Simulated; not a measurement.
NbC: response to strain

The reference is NbC in the rock salt structure (space group Fm-3m, No. 225; relaxed with 0.1 eV smearing).

```
NbC
1.0
    0.00000     2.24108     2.24108
    2.24108     0.00000     2.24108
    2.24108     2.24108     0.00000
C Nb
1 1
Cartesian
  0.00000   0.00000   0.00000
  2.24108   2.24108   2.24108
```

Cartesian axes are those of the cell as printed.

Strains are applied to the cell and any free atomic positions relax.

Level of theory: Kohn–Sham DFT with the r2SCAN functional, run with PAW and 500 eV plane waves, without spin-orbit coupling.

Candidates:
(a) isotropic strain −1.40 %
(b) uniaxial strain ε_xx = −1.95 %
(c) uniaxial strain ε_xx = −4.84 %
(d) tensor shear ε_yz = −0.90 %

Notes on the quantities. energy relative to the base: free energy F.

Question: Order them by energy relative to the base, lowest first.

Answer: (d) tensor shear ε_yz = −0.90 % (+2.1 meV/atom), (b) uniaxial strain ε_xx = −1.95 % (+9.7 meV/atom), (a) isotropic strain −1.40 % (+20 meV/atom), (c) uniaxial strain ε_xx = −4.84 % (+66 meV/atom)

Stability against distortions was not tested. The final runs are not spin-polarised. An odd electron count without spin: NbC.
